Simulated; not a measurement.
Worked calculations on one periodic cell of amorphous silicon oxynitride (Si24O45N2): Si24O45N2, 71 atoms, volume 1071.9 Å³, made by a melt-quench on the CHGNet potential and relaxed with DFT. O and N atoms were pushed apart under 1.9 Å during the dynamics, to hinder bonds among them. It is a model cell: composition and starting density were chosen by hand, and all elements were melted together. Cycles of charging were run to anneal it. The numbers are results of PBE, scalar-relativistic without spin-orbit coupling (plane waves to 420 eV, PAW), not measurements. Sampling: a 2×2×2 Γ-centred mesh; Fermi-Dirac width 0.02 eV; no spin polarisation. Its volume was held where the quench left it, its shape was free, and it stands at a mean pressure of 0.0 GPa with stress components up to 0.1 GPa; the relaxation ran on the zone centre alone. Its density went from a set 2.20 to 2.20 g/cm³. The cell is small and was quenched far faster than a real film, so it is one sample of the glass.

### Question
Count formal charges (Si +4, O -2, N -3). What does the count lead one to expect at the Fermi level, and what does the calculation give?

### Answer
24 × (+4) + 45 × (-2) + 2 × (-3) = 0. The charges balance, so the anion-derived valence states can be full and a gap can open. On this mesh the highest filled and lowest empty level lie 2.96 eV apart; localised defect or tail levels set that (at the zone centre the more localised edge state sits most on one N atom with neighbours Si 1.62 Å, Si 1.64 Å), and the nearest spread-out levels lie 5.2 eV apart.

Four energies for a hole at PBE on the zone centre alone (charged cells in a uniform background, spin-polarised): neutral at the neutral geometry -41631.035 eV; charged at the neutral geometry -41633.001 eV; charged and relaxed -41633.679 eV; neutral at the charged geometry -41630.212 eV.

### Question
Find the two relaxation energies and their sum, the reorganisation energy.

### Answer
On charging: -41633.001 − (-41633.679) = 0.678 eV. On discharging: -41630.212 − (-41631.035) = 0.823 eV. The sum is 1.501 eV. The carrier's level spreads over 2 of the 71 atoms' worth, so it counts as localised, most on one N atom with neighbours Si 1.62 Å, Si 1.64 Å (neutral geometry). The values are uncorrected: the image energy of a point charge in this cell, 2.84 × 14.40 / (2 × 10.2) = 2.0 eV before screening, is screened by electrons alone at the fixed geometry and by ions too after relaxing, and the carrier can be spread before it relaxes, so the energy on charging can be off by up to that value times 1/ε∞, some tenths of an eV. The energy on discharging compares two neutral cells, so it has no image energy of its own and is touched only through the geometry relaxed with the charge. PBE's self-interaction favours spread-out carriers, so a hybrid can localise more.
